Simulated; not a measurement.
```yaml
crystal:
  lattice:
    - [-6.35996, 6.36651, 6.35879]
    - [6.35996, -6.36651, 6.35879]
    - [6.35996, 6.36651, -6.35879]
  atoms:
    - { symbol: Pb, position: [0.00000, 0.25000, 0.75000] }
    - { symbol: Pb, position: [0.99366, 0.49366, 0.50000] }
    - { symbol: Pb, position: [0.00000, 0.75000, 0.25000] }
    - { symbol: Pb, position: [0.25000, 0.00596, 0.75596] }
    - { symbol: Pb, position: [0.00634, 0.00634, 0.00000] }
    - { symbol: Pb, position: [0.25000, 0.25000, 0.50000] }
    - { symbol: Pb, position: [0.25000, 0.49404, 0.24404] }
    - { symbol: Pb, position: [0.50000, 0.75000, 0.75000] }
    - { symbol: Pb, position: [0.25000, 0.75000, 0.00000] }
    - { symbol: Pb, position: [0.50634, 0.00634, 0.50000] }
    - { symbol: Pb, position: [0.50000, 0.25000, 0.25000] }
    - { symbol: Pb, position: [0.75000, 0.49404, 0.74404] }
    - { symbol: Pb, position: [0.49366, 0.49366, 0.00000] }
    - { symbol: Pb, position: [0.75000, 0.75000, 0.50000] }
    - { symbol: Pb, position: [0.75000, 0.00596, 0.25596] }
    - { symbol: Pb, position: [0.75000, 0.25000, 0.00000] }
    - { symbol: Se, position: [0.50000, 0.75000, 0.25000] }
    - { symbol: Se, position: [0.50000, 0.00108, 0.00108] }
    - { symbol: Se, position: [0.50000, 0.25000, 0.75000] }
    - { symbol: Te, position: [0.74997, 0.49997, 0.25000] }
    - { symbol: Se, position: [0.50000, 0.49892, 0.49892] }
    - { symbol: Te, position: [0.75000, 0.75000, 0.00000] }
    - { symbol: Te, position: [0.75003, 0.00003, 0.75000] }
    - { symbol: Se, position: [0.00000, 0.25000, 0.25000] }
    - { symbol: Se, position: [0.75000, 0.25000, 0.50000] }
    - { symbol: Se, position: [0.00000, 0.49892, 0.99892] }
    - { symbol: Se, position: [0.00000, 0.75000, 0.75000] }
    - { symbol: Te, position: [0.25003, 0.00003, 0.25000] }
    - { symbol: Se, position: [0.00000, 0.00108, 0.50108] }
    - { symbol: Se, position: [0.25000, 0.25000, 0.00000] }
    - { symbol: Te, position: [0.24997, 0.49997, 0.75000] }
    - { symbol: Te, position: [0.25000, 0.75000, 0.50000] }
```

The mixing enthalpy is taken against the end members in the rock salt type, relaxed in the same cell and mesh.

Method: PBE (plane waves to 420 eV, PAW). Spin–orbit coupling is left out; with elements this heavy it can move edges by tenths of an eV. Its k-point mesh 3×3×3, Fermi–Dirac width 0.01 eV.

Q: Give the composition and order of this alloy cell, and its volume, bond lengths, mixing enthalpy and gap.

A: A 32-atom cell of Pb(Se,Te) started in the rock salt structure, site fractions Se 0.625, Te 0.375, short-range order -0.24 in the first shell of the mixed sites (0 is random, a negative value favours unlike neighbours), space group Cmmm at the end, an ordered arrangement that its symmetry holds.
| Property | Result |
|---|---|
| volume per atom | 32.18 Å³ |
| Pb–Se bonds | 3.171 Å on average, from 3.099 to 3.194 (60) |
| Pb–Te bonds | 3.198 Å on average, from 3.179 to 3.260 (36) |
| mixing enthalpy per site of the mixed sublattice | 53 meV |
| departure of the mean lattice parameter from Vegard's line | under 0.15 %, inside the noise of the relaxations |
| PBE gap over the mesh and listed points off it | 0.23 eV |
